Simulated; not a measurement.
**Several settings converged on TaCu3Se3S (R3m, 8 atoms in the cell)**

```
CELL_PARAMETERS angstrom
      3.97379     2.29427     3.29581
     -3.97379     2.29427     3.29581
      0.00000    -4.58854     3.29581
ATOMIC_POSITIONS crystal
  Ta 0.00459 0.00459 0.00459
  Cu 0.49765 0.00630 0.00630
  Cu 0.00630 0.49765 0.00630
  Cu 0.00630 0.00630 0.49765
  Se 0.75035 0.75035 0.25581
  Se 0.25581 0.75035 0.75035
  Se 0.75035 0.25581 0.75035
  S  0.23372 0.23372 0.23372
```

Base method: PBEsol, default PAW files made with PBE (plane waves).

Base settings: basis.ecutwfc = 420 eV; kpoints.mp_grid.grid = 3 3 3; hamiltonian.xc = pbesol; hamiltonian.pseudopotentials = {kind: paw} (the program's default PAW files); scf.occupations.method = fixed.

The count of work is k-points × plane waves × bands × iterations; it is no time. Core times come from one kind of shared machine, to one figure; runs under 30 s give none.

**The cutoff for other potential files**

Level: DFT, PBEsol, plane waves, harder PAW files (source: dft) made with PBE.

In this ladder: hamiltonian.pseudopotentials = {kind: paw, source: dft}.

The second cell is the first with its lattice scaled by 0.98.

The mesh stays at the base's, so the ladder's end is converged at best in this setting alone.

The first pressure column holds the program's estimate of the finite-basis (Pulay) stress, which hides part of the cutoff error; the other is without it.

Only quantities that move along the ladder and can be compared are tabulated.

| basis.ecutwfc | free energy less the last step's (meV/atom) | energy of the compressed cell less the first (meV/atom) | pressure (GPa) | pressure without the Pulay estimate (GPa) | largest difference of a force vector from the last step's (eV/Å) | count of work / last |
|---|---|---|---|---|---|---|
| 315 eV | 10930.60 | 101.20 | -0.72 | -388.58 | 0.198 | 0.10 |
| 385 eV | 1982.47 | -24.46 | -2.40 | -93.90 | 0.099 | 0.13 |
| 490 eV | 110.26 | 1.18 | -2.48 | -10.21 | 0.006 | 0.21 |
| 595 eV | 3.10 | 0.02 | -2.50 | -2.81 | 0.001 | 0.28 |
| 700 eV | 0.58 | -0.05 | -2.50 | -2.51 | 0.000 | 0.35 |
| 840 eV | 0.44 | -0.06 | -2.50 | -2.51 | 0.000 | 0.46 |
| 1050 eV | 0.16 | -0.06 | -2.50 | -2.51 | 0.000 | 0.65 |
| 1400 eV | 0.00 | -0.07 | -2.50 | -2.51 | 0.000 | 1.0 |

Coarsest basis.ecutwfc that holds the free energy within 5 meV/atom of the last step, with all finer ones: 595 eV, at 0.28 of the last step's count of work; the step before is off by 110 meV/atom.

Coarsest basis.ecutwfc that holds the forces within 0.01 eV/Å of the last step, with all finer ones: 490 eV, at 0.21 of the last step's count of work; the step before is off by 0.099 eV/Å.

Coarsest basis.ecutwfc that holds the pressure without the Pulay estimate within 1 GPa of the last step, with all finer ones: 595 eV, at 0.28 of the last step's count of work; the step before is off by 7.7 GPa.

The energy difference between the two cells stays within 1 meV/atom of the last step's from 595 eV on, the total only from 700 eV on: much of the error is common to both cells and cancels.

At the lowest cutoff the pressure without the Pulay estimate lies 386 GPa under the last step's, the usual sign of Pulay stress in an incomplete plane-wave basis.

**The density cutoff**

The mesh stays at the base's, so the ladder's end is converged at best in this setting alone.

Only quantities that move along the ladder and can be compared are tabulated.

```csv
basis.ecutrho_ratio,free energy less the last step's (meV/atom),pressure (GPa),largest difference of a force vector from the last step's (eV/Å)
2,-7.69,-2.14,0.009
3,-0.14,-2.50,0.000
4,-0.01,-2.51,0.000
5,0.00,-2.51,0.000
6,0.00,-2.51,0.000
8,0.00,-2.51,0.000
10,0.00,-2.51,0.000
12,0.00,-2.51,0.000
16,0.00,-2.51,0.000
```

Coarsest basis.ecutrho_ratio that holds the free energy within 0.5 meV/atom of the last step, with all finer ones: 3; the step before is off by 7.7 meV/atom.

Coarsest basis.ecutrho_ratio that holds the pressure within 0.2 GPa of the last step, with all finer ones: 3; the step before is off by 0.37 GPa.

Coarsest basis.ecutrho_ratio that holds the forces within 0.005 eV/Å of the last step, with all finer ones: 3; the step before is off by 0.009 eV/Å.

**The relaxed cell against the cutoff**

On TaCu3Se3S (R3m, 8 atoms in the cell): atoms on their sites.

In this ladder: relax = cell and atoms.

The mesh stays at the base's, so the ladder's end is converged at best in this setting alone.

Only quantities that move along the ladder and can be compared are tabulated.

```tsv
basis.ecutwfc	relaxed volume (Å³/atom)	relaxation steps	core time / last (rough)
250 eV	21.880	68	2
295 eV	21.511	20	0.8
355 eV	21.444	9	0.4
420 eV	21.416	7	0.4
505 eV	21.421	7	0.5
630 eV	21.418	7	0.7
840 eV	21.418	7	1
```

Coarsest basis.ecutwfc that holds the relaxed volume within 0.043 Å³/atom of the last step, with all finer ones: 355 eV, at about 0.4 of the last step's time; the step before is off by 0.094 Å³/atom.

At the lowest cutoff the cell relaxes to a volume 2.2 % larger than at the highest. The program relaxes on a stress corrected for the finite basis.

On the base run: the starting cell comes from a database of computed structures (which also holds hypothetical and non-ambient phases and stackings), without a prior relaxation at this level. Its lattice was rescaled by up to half a per cent. One atom was moved a little off its site on purpose. In the base run, forces exceed 1 eV/Å.

Left out of this page: 1 run of the series stopped by limits of time or memory.

Keys are those of the program.
